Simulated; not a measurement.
**A cell of 52 Å² of the (111) surface of silicon (2x2 Si adatom at T4; a constructed slab, bottom: 4 F on 4 bottom sites), relaxed from a rattled start**

These are PBE (plane waves to 420 eV, PAW) values and carry that method's errors.

Model: 37-atom slab, 13.0 Å thick at the start with caps and adatoms (thin: gaps and levels are the slab's own), 3x3x1 mesh, Fermi-Dirac 0.01 eV, dipole correction, 4 atoms held, the rest relaxed; no symmetry held; no spin, no spin-orbit, no U.

```yaml
gap_of_the_slab_on_its_k_mesh: 0.59 eV
highest_filled_level_below_the_top_vacuum_level: 4.82 eV
energy_gained_against_the_symmetric_clean_supercell: 0.000 eV
cost: roughly 9 core-minutes
```
